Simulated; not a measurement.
Rutile ZnF₂

Computed with PBE0 (PAW).

Run with plane-wave cutoff 500 eV, 6×6×8 k mesh (along the axes of the cell as run), gaussian smearing 0.02 eV, scalar-relativistic PAW data made under PBE.

Cell: relaxed with r²SCAN: a = b = 4.703 Å, c = 3.127 Å, α = β = γ = 90.00°.

- band gap = 6.91 eV (on the SCF k mesh)

Measured, for comparison: band gap 7.5 ± 0.5 eV (temperature not stated, midpoint of the printed range; as tabulated in Kurzydłowski et al. (2020), arXiv:1912.01850). Computed (rounded) less measured: band gap -0.59 eV.

Note: cell and atoms aren't relaxed at this level (pressure 2.0 GPa).

The computed numbers hold no vibrational or temperature effects.

The program is a first-principles code.
